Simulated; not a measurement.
MgCl2 (R-3m, No. 166), treated with r²SCAN+rVV10 (PAW).

Run with plane-wave cutoff 560 eV, 12×12×12 k mesh, Fermi–Dirac smearing 0.01 eV, scalar-relativistic PAW data made under PBE.

Computed at the level's own relaxed cell.

```yaml
crystal:
  lattice:
    - [1.81254, 1.04647, 5.83908]
    - [-1.81254, 1.04647, 5.83908]
    - [0.00000, -2.09294, 5.83908]
  atoms:
    - { symbol: Mg, position: [0.00000, 0.00000, 0.00000] }
    - { symbol: Cl, position: [0.25526, 0.25526, 0.25526] }
    - { symbol: Cl, position: [0.74474, 0.74474, 0.74474] }
```

Task: List the 10 lowest band energies at Γ above −25 eV (eV, relative to the valence band maximum), grouping those that round alike.

Result: At Γ: -14.50, -13.62, -3.29, -0.78 (×2), -0.29 (×2), 0.00, 6.35, 7.67.

The program is an electronic-structure code.
